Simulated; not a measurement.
Wall time of one geometry of pentacene (C22H14) on 1 x GB200 with 34 host threads. Gaussian bases, the program's default integral fits (RI-MP2: def2-universal-jkfit and cc-pVTZ-RIFIT), frozen core in RI-MP2 and CCSD(T), an otherwise idle machine; small jobs can leave threads idle. Runs that failed, didn't converge or took under half a second are not listed.

| level/basis | basis functions | asked for | time |
|---|---|---|---|
| RI-MP2/cc-pVTZ | 856 | energy | 1.5 s |
| PBE0/def2-TZVPD | 940 | energy and forces | 3.4 s |
| PBE/def2-TZVPD | 940 | energy and forces | 3.7 s |
| r2SCAN/def2-TZVPD | 940 | energy and forces | 4.1 s |
| wB97M-V/def2-TZVPD | 940 | energy and forces | 5.2 s |
| CCSD(T)/cc-pVDZ | 378 | energy | 18 s |
